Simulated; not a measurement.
## Antifluorite K2Te

Method: RPBE (PAW).

Run with plane-wave cutoff 520 eV, scalar-relativistic PAW data made under PBE.

Cell (relaxed at this level):

```
K2Te
1.0
    0.00000     4.20558     4.20558
    4.20558     0.00000     4.20558
    4.20558     4.20558     0.00000
K Te
2 1
Direct
  0.25000   0.25000   0.25000
  0.75000   0.75000   0.75000
  0.00000   0.00000   0.00000
```

```
Property                               Result
------------------------------  -------------
equilibrium volume per atom     49.59 Å³/atom
equilibrium lattice constant a        8.411 Å
```

Note: the relaxation could not lower the start's symmetry, so the cell can be a saddle point above a distorted one; the volume lies 10 % above that of the published cell.

Spin–orbit coupling is not included.

The computed numbers hold no vibrational or temperature effects.
